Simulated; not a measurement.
Subject: the energy of the reaction as written. Reaction: cell B + 6 H2O (gas) → cell A. A negative value means that the right-hand side lies lower.

Cell A: a slab of SiC (3C, zinc blende, F-43m) cut along (110), 91 atoms, rectangular cell of 8.76 × 9.29 Å (81.4 Å²), symmetry P1 within 0.02 Å, 10.7 Å thick under 16 Å of vacuum, in-plane vectors held at the crystal's; planes from bottom to top: Si6C6 × 6 | H6 | H4O6 | H2O, its two faces unlike (dipole correction applied); added, foreign or displaced atoms, above the top plane: O bound to 1 Si at 1.60 Å; H2O hydrogen-bonded to the two O atoms that carry no H, its nearest contact with the SiC itself H···Si 2.98 Å; four times H bound to 1 C at 1.10 Å; OH bound through O to 1 Si at 1.64 Å; O bound to 1 Si at 1.61 Å; three times OH bound through O to 1 Si at 1.67 Å and others; spin state with PBE: net moment 1.7 μB a cell, k-point mesh 3×3×1.
```
CELL_PARAMETERS angstrom
      8.75901     0.00000     0.00000
      0.00000     9.29033     0.00000
      0.00000     0.00000    26.50458
ATOMIC_POSITIONS crystal
  C  0.50993 0.74609 0.35893
  C  0.26074 0.57948 0.30193
  C  0.50681 0.07944 0.47594
  C  0.25514 0.91279 0.41789
  C  0.50976 0.41342 0.59110
  C  0.25594 0.24606 0.53487
  Si 0.35848 0.41299 0.31083
  Si 0.13153 0.57947 0.35813
  Si 0.38003 0.74603 0.41887
  Si 0.13136 0.91301 0.47712
  Si 0.38079 0.08002 0.53483
  Si 0.13503 0.24327 0.59572
  C  0.51005 0.41286 0.35889
  C  0.26112 0.24617 0.30203
  C  0.50635 0.74586 0.47613
  C  0.25503 0.57949 0.41776
  C  0.51129 0.08042 0.59065
  C  0.25615 0.91313 0.53525
  Si 0.35840 0.07923 0.31080
  Si 0.13158 0.24615 0.35815
  Si 0.38006 0.41291 0.41884
  Si 0.13139 0.57936 0.47696
  Si 0.38054 0.74626 0.53512
  Si 0.13125 0.91614 0.59441
  C  0.51007 0.07947 0.35883
  C  0.26070 0.91276 0.30188
  C  0.50641 0.41305 0.47605
  C  0.25519 0.24612 0.41779
  C  0.50944 0.74665 0.59145
  C  0.25617 0.57958 0.53477
  Si 0.35829 0.74619 0.31084
  Si 0.13169 0.91278 0.35813
  Si 0.38018 0.07946 0.41880
  Si 0.13136 0.24613 0.47708
  Si 0.38030 0.41246 0.53499
  Si 0.13521 0.57895 0.59481
  C  0.00987 0.74615 0.35896
  C  0.76058 0.57950 0.30197
  C  0.00597 0.07945 0.47583
  C  0.75531 0.91268 0.41785
  C  0.01281 0.41214 0.59193
  C  0.75551 0.24703 0.53511
  Si 0.85794 0.41286 0.31091
  Si 0.63188 0.57952 0.35823
  Si 0.88029 0.74615 0.41900
  Si 0.63112 0.91236 0.47684
  Si 0.87931 0.07986 0.53443
  Si 0.62780 0.24708 0.59316
  C  0.00987 0.41279 0.35892
  C  0.76065 0.24618 0.30186
  C  0.00637 0.74616 0.47639
  C  0.75543 0.57949 0.41801
  C  0.00645 0.07946 0.58977
  C  0.75497 0.91217 0.53542
  Si 0.85789 0.07937 0.31072
  Si 0.63182 0.24618 0.35810
  Si 0.88029 0.41280 0.41901
  Si 0.63182 0.57937 0.47714
  Si 0.88147 0.74588 0.53543
  Si 0.62684 0.91322 0.59362
  C  0.00989 0.07946 0.35869
  C  0.76046 0.91273 0.30182
  C  0.00638 0.41286 0.47629
  C  0.75533 0.24622 0.41779
  C  0.01153 0.74903 0.59200
  C  0.75647 0.57944 0.53577
  Si 0.85793 0.74617 0.31090
  Si 0.63180 0.91272 0.35809
  Si 0.88015 0.07947 0.41866
  Si 0.63130 0.24657 0.47680
  Si 0.88266 0.41256 0.53571
  Si 0.62727 0.58011 0.59368
  O  0.22989 0.22137 0.64670
  H  0.29622 0.33460 0.68948
  H  0.94141 0.41402 0.62615
  O  0.22477 0.93034 0.64795
  H  0.23059 0.03504 0.65737
  H  0.93646 0.08137 0.62427
  O  0.22891 0.60048 0.64658
  H  0.28556 0.50001 0.69754
  H  0.94131 0.74861 0.62643
  O  0.72468 0.23884 0.64740
  H  0.71917 0.32567 0.66796
  H  0.43823 0.41375 0.62551
  O  0.72235 0.90582 0.64811
  H  0.72989 0.99734 0.66593
  H  0.43692 0.08483 0.62418
  O  0.72572 0.57259 0.64752
  H  0.72374 0.66032 0.66760
  H  0.43342 0.74524 0.62481
  O  0.34894 0.41611 0.70739
```

Cell B: a slab of SiC (3C, zinc blende, F-43m) cut along (110), 73 atoms, rectangular cell of 8.76 × 9.29 Å (81.4 Å²), symmetry Pm within 0.02 Å, 8.6 Å thick under 16 Å of vacuum, in-plane vectors held at the crystal's; planes from bottom to top: Si6C6 × 6 | O, its two faces unlike (dipole correction applied); added, foreign or displaced atoms, above the top plane: O bound to 1 C at 1.34 Å; spin state with PBE: run without spin, k-point mesh 3×3×1.
```yaml
crystal:
  lattice:
    - [8.75901, 0.00000, 0.00000]
    - [0.00000, 9.29033, 0.00000]
    - [0.00000, 0.00000, 24.93280]
  atoms:
    - { symbol: C, position: [0.50685, 0.75007, 0.38255] }
    - { symbol: C, position: [0.25718, 0.58355, 0.32096] }
    - { symbol: C, position: [0.50442, 0.08300, 0.50739] }
    - { symbol: C, position: [0.25200, 0.91667, 0.44537] }
    - { symbol: C, position: [0.48689, 0.41667, 0.63607] }
    - { symbol: C, position: [0.25880, 0.25007, 0.56816] }
    - { symbol: Si, position: [0.35404, 0.41667, 0.33046] }
    - { symbol: Si, position: [0.12922, 0.58346, 0.38051] }
    - { symbol: Si, position: [0.37781, 0.75020, 0.44586] }
    - { symbol: Si, position: [0.12643, 0.91667, 0.50723] }
    - { symbol: Si, position: [0.37918, 0.08314, 0.57093] }
    - { symbol: Si, position: [0.11573, 0.25390, 0.62313] }
    - { symbol: C, position: [0.50702, 0.41667, 0.38174] }
    - { symbol: C, position: [0.25718, 0.24979, 0.32096] }
    - { symbol: C, position: [0.50442, 0.75033, 0.50739] }
    - { symbol: C, position: [0.25251, 0.58340, 0.44470] }
    - { symbol: C, position: [0.50265, 0.08171, 0.63187] }
    - { symbol: C, position: [0.25757, 0.91667, 0.56970] }
    - { symbol: Si, position: [0.35440, 0.08329, 0.33106] }
    - { symbol: Si, position: [0.12922, 0.24987, 0.38051] }
    - { symbol: Si, position: [0.37740, 0.41667, 0.44454] }
    - { symbol: Si, position: [0.12717, 0.58334, 0.50645] }
    - { symbol: Si, position: [0.37918, 0.75019, 0.57093] }
    - { symbol: Si, position: [0.10649, 0.91667, 0.62195] }
    - { symbol: C, position: [0.50685, 0.08327, 0.38255] }
    - { symbol: C, position: [0.25718, 0.91667, 0.32147] }
    - { symbol: C, position: [0.50638, 0.41667, 0.50540] }
    - { symbol: C, position: [0.25251, 0.24993, 0.44470] }
    - { symbol: C, position: [0.50265, 0.75163, 0.63187] }
    - { symbol: C, position: [0.25880, 0.58326, 0.56816] }
    - { symbol: Si, position: [0.35440, 0.75004, 0.33106] }
    - { symbol: Si, position: [0.12917, 0.91667, 0.38093] }
    - { symbol: Si, position: [0.37781, 0.08313, 0.44586] }
    - { symbol: Si, position: [0.12717, 0.24999, 0.50645] }
    - { symbol: Si, position: [0.37807, 0.41667, 0.56567] }
    - { symbol: Si, position: [0.11573, 0.57944, 0.62313] }
    - { symbol: C, position: [0.00727, 0.75007, 0.38252] }
    - { symbol: C, position: [0.75742, 0.58347, 0.32133] }
    - { symbol: C, position: [0.00121, 0.08413, 0.50806] }
    - { symbol: C, position: [0.75355, 0.91667, 0.44522] }
    - { symbol: C, position: [0.01007, 0.41667, 0.63043] }
    - { symbol: C, position: [0.75250, 0.25271, 0.57096] }
    - { symbol: Si, position: [0.85443, 0.41667, 0.33103] }
    - { symbol: Si, position: [0.62908, 0.58350, 0.38066] }
    - { symbol: Si, position: [0.87826, 0.74994, 0.44588] }
    - { symbol: Si, position: [0.62994, 0.91667, 0.50715] }
    - { symbol: Si, position: [0.87981, 0.08528, 0.57338] }
    - { symbol: Si, position: [0.60097, 0.24660, 0.62314] }
    - { symbol: C, position: [0.00736, 0.41667, 0.38227] }
    - { symbol: C, position: [0.75742, 0.24986, 0.32133] }
    - { symbol: C, position: [0.00121, 0.74921, 0.50806] }
    - { symbol: C, position: [0.75350, 0.58343, 0.44478] }
    - { symbol: C, position: [0.01379, 0.08616, 0.63110] }
    - { symbol: C, position: [0.75797, 0.91667, 0.57167] }
    - { symbol: Si, position: [0.85448, 0.08322, 0.33123] }
    - { symbol: Si, position: [0.62908, 0.24983, 0.38066] }
    - { symbol: Si, position: [0.87827, 0.41667, 0.44568] }
    - { symbol: Si, position: [0.62929, 0.58414, 0.50637] }
    - { symbol: Si, position: [0.87981, 0.74805, 0.57338] }
    - { symbol: Si, position: [0.60249, 0.91667, 0.62224] }
    - { symbol: C, position: [0.00727, 0.08326, 0.38252] }
    - { symbol: C, position: [0.75701, 0.91667, 0.32164] }
    - { symbol: C, position: [0.00179, 0.41667, 0.50767] }
    - { symbol: C, position: [0.75350, 0.24990, 0.44478] }
    - { symbol: C, position: [0.01379, 0.74717, 0.63110] }
    - { symbol: C, position: [0.75250, 0.58062, 0.57096] }
    - { symbol: Si, position: [0.85448, 0.75011, 0.33123] }
    - { symbol: Si, position: [0.62901, 0.91667, 0.38106] }
    - { symbol: Si, position: [0.87826, 0.08339, 0.44588] }
    - { symbol: Si, position: [0.62929, 0.24919, 0.50637] }
    - { symbol: Si, position: [0.87941, 0.41667, 0.57268] }
    - { symbol: Si, position: [0.60097, 0.58673, 0.62314] }
    - { symbol: O, position: [0.35689, 0.41667, 0.66449] }
```

Reference: an isolated H2O molecule (singlet) in a box of 11 × 13 × 13 Å.

Computed with an electronic-structure code (plane waves, PAW), its PAW set soft_1, cutoff 420 eV, 500 eV for r2SCAN. The structures are at rest with PBE, within the held lattices; other levels are single points on them. HSE06 runs on coarser k-point meshes, mended by the PBE difference between the two meshes. Some cells are metallic or hold partly filled levels, where a hybrid on a coarse mesh is less sure. Neutral cells; Fermi-Dirac smearing of at most 0.05 eV in the solids, energies taken to zero width. The lattices are those relaxed with PBE, so at other levels the solids can be strained, which adds to the spread. Larger cells are relaxed from a start prepared with the learned potential CHGNet, on a coarser mesh till forces fall under 0.03 eV/Å, which some starts already meet. A dispersion term (D3(BJ), or D4 for r2SCAN) was computed beside these levels and is taken off wherever the name lacks it. Space groups of crystals are read within 0.01 Å. Nuclei at rest; no vibrational terms. No structure search was made; lower ones may exist. No search over spin orders was made beyond those shown. No correction for cell size. The state moves with the level: A has a net moment of 2.0 μB with HSE06 and 1.7 μB with PBE. Cell B has symmetry Pm within 0.02 Å and got no random move, so less symmetric positions, which may lie lower, weren't tried.

### Question
Give the value at the level r2SCAN.

### Answer
-18.28 eV, for cell B + 6 H2O (gas) → cell A.

### Question
List the value at the remaining levels and say how far they part.

### Answer
```
Level  value (eV)  less r2SCAN
-----  ----------  -----------
PBE        -16.27         2.01
HSE06      -16.90         1.38
```

The levels shown span 2.01 eV, from r2SCAN (-18.28) to PBE (-16.27).

The program is a first-principles code.
